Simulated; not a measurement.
A run: a single point on Ge with a change (P = 3 GPa), its geometry relaxed with PBE-D3(BJ); PBE (plane waves to 420 eV, PAW, noncollinear with spin-orbit coupling).

Input:

Input:
```yaml
crystal:
  lattice:
    - [0, 2.8093842845, 2.8093842845]
    - [2.8093842845, 0, 2.8093842845]
    - [2.8093842845, 2.8093842845, 0]
  atoms:
    - { symbol: Ge, position: [0.5, 0.5, 0.5], spin: 0 }
    - { symbol: Ge, position: [0.75, 0.75, 0.75], spin: 0 }
basis: { ecutwfc: 420, ecutrho_ratio: 4, xc_grid: 2, fft_grid_basis: typed }
kpoints: { mp_grid: { grid: [10, 10, 10] } }
hamiltonian:
  xc: pbe
  dispersion: none
  pseudopotentials: { kind: paw }
magnetization: { noncollinear: true, spin_orbit: true }
scf: { occupations: { method: fermi_dirac, width: 0.05 }, convergence: { dr2_threshold: 0.0000000002 } }
output: { forces: true, stress: true }
checkpoint: { write: state.ck, write_every: 1000 }
```

Output (explanatory and most iteration lines left out):

```
Pseudopotential: Ge, paw_fr, valence charge 14
non-collinear run that drives no moment, with spin-orbit …
Crystal: 2 atoms, lattice volume = 44.347 Å³
Basis set: ecut = 420 eV, 893 PW (Γ), exchange–correlation on 54×54×54 points (8 copies of the dense FFT grid, shifted against one another)
Bands: 36, of which v1, the nominal top of the filled ones, is band 28 counted from 1 (27 counted from 0)
Symmetry: 48 space group operations + 48 with time reversal
k-points: 47 of 1000
Functional: x = pbe(κ = 0.804, μ = 0.2195149727645171), c = pbe(β = 0.06672455060314922)
SCF iter   1: F=—  HF=-8590.159227 eV  |F-HF|=—  |Δ(HF+E_count)|=         —  Δρ=3.53e-2  dr2=4.64e-1  dr2_m=0.00e0 (ungated)  ethr=3.10e-3  |M|=0.00e0 ∫|m|=0.00e0 μB  |m|>n=0.0e0 m-floor=0.0e0 τ_xc=0.0e0  β_m=0.30  ⟨swp⟩=7.0  Hψ=4002  notcnv=0  defer=6
spin=Noncollinear: Kerker preconditioning applied to the charge; magnetization (m_x, m_y, m_z) channels mix plain (no charge-response kernel on spin).
SCF iter   2: F=—  HF=-8590.148671 eV  |F-HF|=—  |Δ(HF+E_count)|=   1.06e-2  Δρ=2.81e-2  dr2=3.22e-1  dr2_m=0.00e0 (ungated)  ethr=1.66e-3  |M|=0.00e0 ∫|m|=0.00e0 μB  |m|>n=0.0e0 m-floor=0.0e0 τ_xc=0.0e0  β_m=0.56  ⟨swp⟩=1.0  Hψ=1034  notcnv=0  defer=14
SCF 1 converged in 10 iterations: F = -8590.111942 eV  dr2 = 2.95e-11
SCF converged after 10 iterations
Magnetization: |M| = 0.0000 μB,  M = (+0.0000, +0.0000, +0.0000) μB
Absolute magnetization: 0.0000 μB (∫|m|)
Free energy (F): -8590.111942 eV
Internal energy: -8590.111536 eV  (E = F + TS)
E sigma→0 (E₀):  -8590.111739 eV
Entropy (-TS):   -0.000405 eV (-0.203 meV/atom)
Fermi energy:    8.988827 eV
--- Forces (eV/Å), atoms counted from 1 ---
  atom   1  Ge    -0.00000000     0.00000000    -0.00000000
  atom   2  Ge    -0.00000000     0.00000000     0.00000000
--- Stress (GPa, compression-positive) ---
        5.268339      -0.000000       0.000000
        0.000000       5.268339      -0.000000
        0.000000       0.000000       5.268339
  P = ⅓ Tr σ = 5.2683 GPa (52.683 kbar)
```

Single-point levels were not relaxed again; they use the geometry named. Relaxations can't break the symmetry they start with, and stability was not tested.
